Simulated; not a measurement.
For TePt (model structure, Cmcm, No. 63, 4 atoms in the cell), LDA (PAW) gives:

| Property | Value |
|---|---|
| bulk modulus B0 | 149 GPa |
| cohesive energy | 5.34 eV/atom |

Task: What does r²SCAN (PAW) give for the same quantities?

Result: 
- bulk modulus: 111 GPa (shrinks by 26 %)
- cohesive energy: 4.08 eV/atom (decreases by 1.26 eV/atom)

Changes are worked out from the printed values.

Unless a cell is named, each level is at its own relaxed cell (LDA 19.80, r²SCAN 20.89 Å³/atom).

Levels without +SOC leave out spin–orbit coupling, which shifts energies and cells of such heavy elements.

Caveats: the bulk modulus is −V dP/dV from two relaxed cells at ±2 % in volume (LDA, r²SCAN). The program's density-functional and Hartree–Fock values are scalar-relativistic unless marked +SOC, with PAW data made under PBE.

A model structure was made by putting elements into a prototype or built by hand; it is no filed structure, need not be a known phase, and can be a saddle point held by its symmetry.
